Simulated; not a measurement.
AlP (Imm2), PBEsol with spin-orbit coupling, rigid bands: Condition of this run: uniaxial stress along [110] of -2 GPa (compression positive) (the target of the relaxation). band gap 1.33 eV, N_c = 6.35e18 cm⁻³ and N_v = 2.74e19 cm⁻³ at 300 K, conductivity masses along x (a = (0.02, 2.76, 2.71) Å; b = (2.76, 0.02, 2.71) Å; c = (2.78, 2.78, 0.00) Å) of 0.270 mₑ (electrons) and 0.656 mₑ (holes). Take k_BT = 0.02585 eV.

What built-in voltage has an abrupt junction with N_A = 1e16 and N_D = 1e18 cm⁻³, all dopants ionised?

V_bi = E_g/e − (k_BT/e) ln(N_c N_v/(N_A N_D)) = 1.33 − 0.02585 × 9.76 = 1.08 V. It follows the computed gap one for one.

What thermal injection velocity √(2k_BT/πm) limits a ballistic channel along the direction named?

1.04e7 cm/s for electrons and 6.64e6 cm/s for holes, a ratio of √(m_h/m_e) = 1.56, for dilute carriers.

Find the intrinsic carrier density and the intrinsic Fermi level.

n_i = √(N_c N_v) exp(−E_g/2k_BT) = 1.32e19 × exp(−25.72) = 8.9e7 cm⁻³. The level lies (k_BT/2) ln(N_v/N_c) = 19 meV from mid-gap (positive towards the conduction band). Each 0.1 eV added to the gap lowers n_i by a factor of 6.9.

Rigid, parabolic bands with the computed gap; masses take one relaxation time for all states.
